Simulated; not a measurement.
Consider PbTiO₃ (space group P4mm, No. 99; a = 3.8391 Å, c = 4.7815 Å). Axes: x, y, z lie along a, b, c of the conventional cell.

The values are results of PBE, PAW, 420 eV (scalar-relativistic without spin-orbit coupling), not measurements.

Now apply this change: every lattice vector is shortened by 0.83 %, atoms relaxed at fixed cell.

Q: Predict the stress tensor and what it implies for the stiffness.

A: Stress of the strained cell less that of the base (GPa, compression positive):
```
   2.65    0.00    0.00
   0.00    2.65    0.00
   0.00    0.00    1.26
```

Then B = −ΔP/(ΔV/V₀) with ΔV/V₀ = -0.0247 gives secant stiffness values (nonlinear terms included at this strain): B (at held cell shape, above the free-shape value) ≈ 89 GPa.

Stability against distortions was not tested. All final runs are without spin polarisation.
